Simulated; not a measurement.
Electronic density of states of amorphous IGZO (In10Ga10Zn5O35), density 5.71 g/cm³, on a 2×2×2 Γ-centred mesh with a Gaussian width of 0.1 eV; energies count from the Fermi level, whose place inside the gap is arbitrary. Cell and mesh are small, so fine structure isn't converged. Level of theory: PBE, scalar-relativistic without spin-orbit coupling (plane waves to 420 eV, PAW). Sampling: a 2×2×2 Γ-centred mesh; Fermi-Dirac width 0.02 eV; no spin polarisation. At PBE the levels at the filled edge of the gap are localised (band-tail or defect states).

It comes from a melt-quench run on a machine-learned potential (CHGNet), relaxed afterwards by DFT. O atoms were pushed apart under 1.9 Å during the dynamics, to hinder bonds among them. The hot cell started wider than the set density and was brought back towards it in steps. It is the lowest in DFT energy of 2 quenches. It is a model cell: composition and starting density were chosen by hand, and all elements were melted together. No dispersion term was used. A short ab initio anneal came between quench and relaxation. Its density started from a set value of 5.74 and ended at 5.71 g/cm³. The simulated quench (nominally 84 K/ps over its main leg) is rapid and tends to freeze in more defects than a deposited or slowly cooled glass has. Values belong to this one cell and scatter from quench to quench. The volume was free in the relaxation, at fixed shape. Stress components on the final sampling reach 1.4 GPa.

```json
[
 {"E - EF (eV)": "-12.00", "states/(eV atom)": "0.25"},
 {"E - EF (eV)": "-11.90", "states/(eV atom)": "0.07"},
 {"E - EF (eV)": "-11.80", "states/(eV atom)": "0.00"},
 {"E - EF (eV)": "-11.70", "states/(eV atom)": "0.00"},
 {"E - EF (eV)": "-11.60", "states/(eV atom)": "0.00"},
 {"E - EF (eV)": "-11.50", "states/(eV atom)": "0.00"},
 {"E - EF (eV)": "-11.40", "states/(eV atom)": "0.00"},
 {"E - EF (eV)": "-11.30", "states/(eV atom)": "0.00"},
 {"E - EF (eV)": "-11.20", "states/(eV atom)": "0.00"},
 {"E - EF (eV)": "-11.10", "states/(eV atom)": "0.00"},
 {"E - EF (eV)": "-11.00", "states/(eV atom)": "0.00"},
 {"E - EF (eV)": "-10.90", "states/(eV atom)": "0.00"},
 {"E - EF (eV)": "-10.80", "states/(eV atom)": "0.00"},
 {"E - EF (eV)": "-10.70", "states/(eV atom)": "0.00"},
 {"E - EF (eV)": "-10.60", "states/(eV atom)": "0.00"},
 {"E - EF (eV)": "-10.50", "states/(eV atom)": "0.00"},
 {"E - EF (eV)": "-10.40", "states/(eV atom)": "0.00"},
 {"E - EF (eV)": "-10.30", "states/(eV atom)": "0.00"},
 {"E - EF (eV)": "-10.20", "states/(eV atom)": "0.00"},
 {"E - EF (eV)": "-10.10", "states/(eV atom)": "0.00"},
 {"E - EF (eV)": "-10.00", "states/(eV atom)": "0.00"},
 {"E - EF (eV)": "-9.90", "states/(eV atom)": "0.00"},
 {"E - EF (eV)": "-9.80", "states/(eV atom)": "0.00"},
 {"E - EF (eV)": "-9.70", "states/(eV atom)": "0.00"},
 {"E - EF (eV)": "-9.60", "states/(eV atom)": "0.00"},
 {"E - EF (eV)": "-9.50", "states/(eV atom)": "0.00"},
 {"E - EF (eV)": "-9.40", "states/(eV atom)": "0.00"},
 {"E - EF (eV)": "-9.30", "states/(eV atom)": "0.00"},
 {"E - EF (eV)": "-9.20", "states/(eV atom)": "0.00"},
 {"E - EF (eV)": "-9.10", "states/(eV atom)": "0.00"},
 {"E - EF (eV)": "-9.00", "states/(eV atom)": "0.00"},
 {"E - EF (eV)": "-8.90", "states/(eV atom)": "0.00"},
 {"E - EF (eV)": "-8.80", "states/(eV atom)": "0.00"},
 {"E - EF (eV)": "-8.70", "states/(eV atom)": "0.00"},
 {"E - EF (eV)": "-8.60", "states/(eV atom)": "0.00"},
 {"E - EF (eV)": "-8.50", "states/(eV atom)": "0.00"},
 {"E - EF (eV)": "-8.40", "states/(eV atom)": "0.00"},
 {"E - EF (eV)": "-8.30", "states/(eV atom)": "0.00"},
 {"E - EF (eV)": "-8.20", "states/(eV atom)": "0.00"},
 {"E - EF (eV)": "-8.10", "states/(eV atom)": "0.00"},
 {"E - EF (eV)": "-8.00", "states/(eV atom)": "0.00"},
 {"E - EF (eV)": "-7.90", "states/(eV atom)": "0.00"},
 {"E - EF (eV)": "-7.80", "states/(eV atom)": "0.00"},
 {"E - EF (eV)": "-7.70", "states/(eV atom)": "0.00"},
 {"E - EF (eV)": "-7.60", "states/(eV atom)": "0.00"},
 {"E - EF (eV)": "-7.50", "states/(eV atom)": "0.00"},
 {"E - EF (eV)": "-7.40", "states/(eV atom)": "0.00"},
 {"E - EF (eV)": "-7.30", "states/(eV atom)": "0.00"},
 {"E - EF (eV)": "-7.20", "states/(eV atom)": "0.02"},
 {"E - EF (eV)": "-7.10", "states/(eV atom)": "0.12"},
 {"E - EF (eV)": "-7.00", "states/(eV atom)": "0.16"},
 {"E - EF (eV)": "-6.90", "states/(eV atom)": "0.13"},
 {"E - EF (eV)": "-6.80", "states/(eV atom)": "0.19"},
 {"E - EF (eV)": "-6.70", "states/(eV atom)": "0.24"},
 {"E - EF (eV)": "-6.60", "states/(eV atom)": "0.30"},
 {"E - EF (eV)": "-6.50", "states/(eV atom)": "0.35"},
 {"E - EF (eV)": "-6.40", "states/(eV atom)": "0.32"},
 {"E - EF (eV)": "-6.30", "states/(eV atom)": "0.36"},
 {"E - EF (eV)": "-6.20", "states/(eV atom)": "0.44"},
 {"E - EF (eV)": "-6.10", "states/(eV atom)": "0.51"},
 {"E - EF (eV)": "-6.00", "states/(eV atom)": "0.58"},
 {"E - EF (eV)": "-5.90", "states/(eV atom)": "0.56"},
 {"E - EF (eV)": "-5.80", "states/(eV atom)": "0.59"},
 {"E - EF (eV)": "-5.70", "states/(eV atom)": "0.76"},
 {"E - EF (eV)": "-5.60", "states/(eV atom)": "0.86"},
 {"E - EF (eV)": "-5.50", "states/(eV atom)": "0.77"},
 {"E - EF (eV)": "-5.40", "states/(eV atom)": "0.72"},
 {"E - EF (eV)": "-5.30", "states/(eV atom)": "0.78"},
 {"E - EF (eV)": "-5.20", "states/(eV atom)": "0.84"},
 {"E - EF (eV)": "-5.10", "states/(eV atom)": "0.82"},
 {"E - EF (eV)": "-5.00", "states/(eV atom)": "0.81"},
 {"E - EF (eV)": "-4.90", "states/(eV atom)": "0.82"},
 {"E - EF (eV)": "-4.80", "states/(eV atom)": "0.76"},
 {"E - EF (eV)": "-4.70", "states/(eV atom)": "0.69"},
 {"E - EF (eV)": "-4.60", "states/(eV atom)": "0.72"},
 {"E - EF (eV)": "-4.50", "states/(eV atom)": "0.59"},
 {"E - EF (eV)": "-4.40", "states/(eV atom)": "0.50"},
 {"E - EF (eV)": "-4.30", "states/(eV atom)": "0.52"},
 {"E - EF (eV)": "-4.20", "states/(eV atom)": "0.55"},
 {"E - EF (eV)": "-4.10", "states/(eV atom)": "0.57"},
 {"E - EF (eV)": "-4.00", "states/(eV atom)": "0.63"},
 {"E - EF (eV)": "-3.90", "states/(eV atom)": "0.67"},
 {"E - EF (eV)": "-3.80", "states/(eV atom)": "0.60"},
 {"E - EF (eV)": "-3.70", "states/(eV atom)": "0.61"},
 {"E - EF (eV)": "-3.60", "states/(eV atom)": "0.64"},
 {"E - EF (eV)": "-3.50", "states/(eV atom)": "0.67"},
 {"E - EF (eV)": "-3.40", "states/(eV atom)": "0.62"},
 {"E - EF (eV)": "-3.30", "states/(eV atom)": "0.59"},
 {"E - EF (eV)": "-3.20", "states/(eV atom)": "0.67"},
 {"E - EF (eV)": "-3.10", "states/(eV atom)": "0.69"},
 {"E - EF (eV)": "-3.00", "states/(eV atom)": "0.66"},
 {"E - EF (eV)": "-2.90", "states/(eV atom)": "0.65"},
 {"E - EF (eV)": "-2.80", "states/(eV atom)": "0.68"},
 {"E - EF (eV)": "-2.70", "states/(eV atom)": "0.71"},
 {"E - EF (eV)": "-2.60", "states/(eV atom)": "0.75"},
 {"E - EF (eV)": "-2.50", "states/(eV atom)": "0.71"},
 {"E - EF (eV)": "-2.40", "states/(eV atom)": "0.70"},
 {"E - EF (eV)": "-2.30", "states/(eV atom)": "0.71"},
 {"E - EF (eV)": "-2.20", "states/(eV atom)": "0.73"},
 {"E - EF (eV)": "-2.10", "states/(eV atom)": "0.78"},
 {"E - EF (eV)": "-2.00", "states/(eV atom)": "0.81"},
 {"E - EF (eV)": "-1.90", "states/(eV atom)": "0.85"},
 {"E - EF (eV)": "-1.80", "states/(eV atom)": "0.88"},
 {"E - EF (eV)": "-1.70", "states/(eV atom)": "0.90"},
 {"E - EF (eV)": "-1.60", "states/(eV atom)": "0.94"},
 {"E - EF (eV)": "-1.50", "states/(eV atom)": "0.95"},
 {"E - EF (eV)": "-1.40", "states/(eV atom)": "1.02"},
 {"E - EF (eV)": "-1.30", "states/(eV atom)": "0.98"},
 {"E - EF (eV)": "-1.20", "states/(eV atom)": "0.93"},
 {"E - EF (eV)": "-1.10", "states/(eV atom)": "0.88"},
 {"E - EF (eV)": "-1.00", "states/(eV atom)": "0.86"},
 {"E - EF (eV)": "-0.90", "states/(eV atom)": "0.84"},
 {"E - EF (eV)": "-0.80", "states/(eV atom)": "0.73"},
 {"E - EF (eV)": "-0.70", "states/(eV atom)": "0.56"},
 {"E - EF (eV)": "-0.60", "states/(eV atom)": "0.37"},
 {"E - EF (eV)": "-0.50", "states/(eV atom)": "0.24"},
 {"E - EF (eV)": "-0.40", "states/(eV atom)": "0.12"},
 {"E - EF (eV)": "-0.30", "states/(eV atom)": "0.02"},
 {"E - EF (eV)": "-0.20", "states/(eV atom)": "0.00"},
 {"E - EF (eV)": "-0.10", "states/(eV atom)": "0.00"},
 {"E - EF (eV)": "0.00", "states/(eV atom)": "0.00"},
 {"E - EF (eV)": "0.10", "states/(eV atom)": "0.00"},
 {"E - EF (eV)": "0.20", "states/(eV atom)": "0.00"},
 {"E - EF (eV)": "0.30", "states/(eV atom)": "0.01"},
 {"E - EF (eV)": "0.40", "states/(eV atom)": "0.02"},
 {"E - EF (eV)": "0.50", "states/(eV atom)": "0.01"},
 {"E - EF (eV)": "0.60", "states/(eV atom)": "0.00"},
 {"E - EF (eV)": "0.70", "states/(eV atom)": "0.00"},
 {"E - EF (eV)": "0.80", "states/(eV atom)": "0.00"},
 {"E - EF (eV)": "0.90", "states/(eV atom)": "0.00"},
 {"E - EF (eV)": "1.00", "states/(eV atom)": "0.00"},
 {"E - EF (eV)": "1.10", "states/(eV atom)": "0.00"},
 {"E - EF (eV)": "1.20", "states/(eV atom)": "0.00"},
 {"E - EF (eV)": "1.30", "states/(eV atom)": "0.00"},
 {"E - EF (eV)": "1.40", "states/(eV atom)": "0.01"},
 {"E - EF (eV)": "1.50", "states/(eV atom)": "0.04"},
 {"E - EF (eV)": "1.60", "states/(eV atom)": "0.06"},
 {"E - EF (eV)": "1.70", "states/(eV atom)": "0.04"},
 {"E - EF (eV)": "1.80", "states/(eV atom)": "0.05"},
 {"E - EF (eV)": "1.90", "states/(eV atom)": "0.04"},
 {"E - EF (eV)": "2.00", "states/(eV atom)": "0.03"},
 {"E - EF (eV)": "2.10", "states/(eV atom)": "0.06"},
 {"E - EF (eV)": "2.20", "states/(eV atom)": "0.05"},
 {"E - EF (eV)": "2.30", "states/(eV atom)": "0.06"},
 {"E - EF (eV)": "2.40", "states/(eV atom)": "0.10"},
 {"E - EF (eV)": "2.50", "states/(eV atom)": "0.09"},
 {"E - EF (eV)": "2.60", "states/(eV atom)": "0.06"},
 {"E - EF (eV)": "2.70", "states/(eV atom)": "0.06"},
 {"E - EF (eV)": "2.80", "states/(eV atom)": "0.05"},
 {"E - EF (eV)": "2.90", "states/(eV atom)": "0.09"},
 {"E - EF (eV)": "3.00", "states/(eV atom)": "0.09"},
 {"E - EF (eV)": "3.10", "states/(eV atom)": "0.05"},
 {"E - EF (eV)": "3.20", "states/(eV atom)": "0.09"},
 {"E - EF (eV)": "3.30", "states/(eV atom)": "0.12"},
 {"E - EF (eV)": "3.40", "states/(eV atom)": "0.13"},
 {"E - EF (eV)": "3.50", "states/(eV atom)": "0.21"},
 {"E - EF (eV)": "3.60", "states/(eV atom)": "0.25"},
 {"E - EF (eV)": "3.70", "states/(eV atom)": "0.17"},
 {"E - EF (eV)": "3.80", "states/(eV atom)": "0.15"},
 {"E - EF (eV)": "3.90", "states/(eV atom)": "0.17"},
 {"E - EF (eV)": "4.00", "states/(eV atom)": "0.20"},
 {"E - EF (eV)": "4.10", "states/(eV atom)": "0.24"},
 {"E - EF (eV)": "4.20", "states/(eV atom)": "0.28"},
 {"E - EF (eV)": "4.30", "states/(eV atom)": "0.23"},
 {"E - EF (eV)": "4.40", "states/(eV atom)": "0.24"},
 {"E - EF (eV)": "4.50", "states/(eV atom)": "0.27"},
 {"E - EF (eV)": "4.60", "states/(eV atom)": "0.21"},
 {"E - EF (eV)": "4.70", "states/(eV atom)": "0.19"},
 {"E - EF (eV)": "4.80", "states/(eV atom)": "0.25"},
 {"E - EF (eV)": "4.90", "states/(eV atom)": "0.27"},
 {"E - EF (eV)": "5.00", "states/(eV atom)": "0.25"},
 {"E - EF (eV)": "5.10", "states/(eV atom)": "0.30"},
 {"E - EF (eV)": "5.20", "states/(eV atom)": "0.27"},
 {"E - EF (eV)": "5.30", "states/(eV atom)": "0.27"},
 {"E - EF (eV)": "5.40", "states/(eV atom)": "0.29"},
 {"E - EF (eV)": "5.50", "states/(eV atom)": "0.33"},
 {"E - EF (eV)": "5.60", "states/(eV atom)": "0.31"},
 {"E - EF (eV)": "5.70", "states/(eV atom)": "0.34"},
 {"E - EF (eV)": "5.80", "states/(eV atom)": "0.31"},
 {"E - EF (eV)": "5.90", "states/(eV atom)": "0.30"},
 {"E - EF (eV)": "6.00", "states/(eV atom)": "0.32"},
 {"E - EF (eV)": "6.10", "states/(eV atom)": "0.28"},
 {"E - EF (eV)": "6.20", "states/(eV atom)": "0.23"},
 {"E - EF (eV)": "6.30", "states/(eV atom)": "0.26"},
 {"E - EF (eV)": "6.40", "states/(eV atom)": "0.27"},
 {"E - EF (eV)": "6.50", "states/(eV atom)": "0.26"},
 {"E - EF (eV)": "6.60", "states/(eV atom)": "0.33"},
 {"E - EF (eV)": "6.70", "states/(eV atom)": "0.37"},
 {"E - EF (eV)": "6.80", "states/(eV atom)": "0.34"},
 {"E - EF (eV)": "6.90", "states/(eV atom)": "0.30"},
 {"E - EF (eV)": "7.00", "states/(eV atom)": "0.29"},
 {"E - EF (eV)": "7.10", "states/(eV atom)": "0.31"},
 {"E - EF (eV)": "7.20", "states/(eV atom)": "0.36"},
 {"E - EF (eV)": "7.30", "states/(eV atom)": "0.42"},
 {"E - EF (eV)": "7.40", "states/(eV atom)": "0.35"},
 {"E - EF (eV)": "7.50", "states/(eV atom)": "0.34"},
 {"E - EF (eV)": "7.60", "states/(eV atom)": "0.30"},
 {"E - EF (eV)": "7.70", "states/(eV atom)": "0.30"},
 {"E - EF (eV)": "7.80", "states/(eV atom)": "0.34"}
]
```

The level gap on this mesh is 0.84 eV; the broadening fills part of it in the curve. The small peak at 0.4 eV is the bottom of the conduction band at Γ, not a defect level: the band rises steeply away from Γ, and the empty stretch above the peak is an artefact of the coarse mesh.
